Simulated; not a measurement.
S on the (0001) surface of 4H silicon carbide (H on every top atom; a constructed slab, bottom: 1 H on 1 bottom sites), one in a cell of 33 Å², energies for each. Energies are against ⅛ S8(g), without zero-point or thermal terms; each row is named by its start.

Method: PBE (plane waves to 420 eV, PAW).

Set-up: 41 atoms, 10.8 Å thick at the start with caps and adatoms under the adsorbate (thin: gaps and levels are the slab's own); mesh 4x4x1; 0.01 eV smearing; dipole correction on; 20 atoms held, the rest relaxed; each run with such symmetry as its start has; spin-polarised, no spin-orbit, no U, no dispersion correction.

A negative adsorption energy means that the adsorbate is more stable on the surface than in its reference. Heights count from the host atoms within 0.3 Å of the top one. Symmetry can hold S at or near its starting site, so these structures need not be true minima. S inserted into a Si–H bond (Si–S–H), which is expected to be more stable, is not among them.

```json
[
 {"starting site": "top H", "E_ads (eV)": "2.40", "height (Å)": "1.29", "nearest host atom (Å)": "H 1.38", "bonded to": "H", "change of the vacuum step (eV)": "2.18", "lateral drift (Å)": "0.0", "moment (μB)": "0.0"},
 {"starting site": "hollow H-H-H over C at depth 2.1 Å (the adsorbate is not bonded to the surface)", "E_ads (eV)": "3.03", "height (Å)": "3.12", "nearest host atom (Å)": "H 3.60", "bonded to": "none within bonding distance", "change of the vacuum step (eV)": "0.08", "lateral drift (Å)": "0.0", "moment (μB)": "2.0"},
 {"starting site": "hollow H-H-H over C at depth 7.2 Å (the adsorbate is not bonded to the surface)", "E_ads (eV)": "3.21", "height (Å)": "0.81", "nearest host atom (Å)": "H 2.25", "bonded to": "none within bonding distance", "change of the vacuum step (eV)": "0.45", "lateral drift (Å)": "0.0", "moment (μB)": "2.0"},
 {"starting site": "bridge H-H (span 3.1 Å)", "E_ads (eV)": "2.55", "height (Å)": "0.35", "nearest host atom (Å)": "H 1.79", "bonded to": "2 H + 2 Si", "change of the vacuum step (eV)": "0.38", "lateral drift (Å)": "0.2", "moment (μB)": "0.0"}
]
```
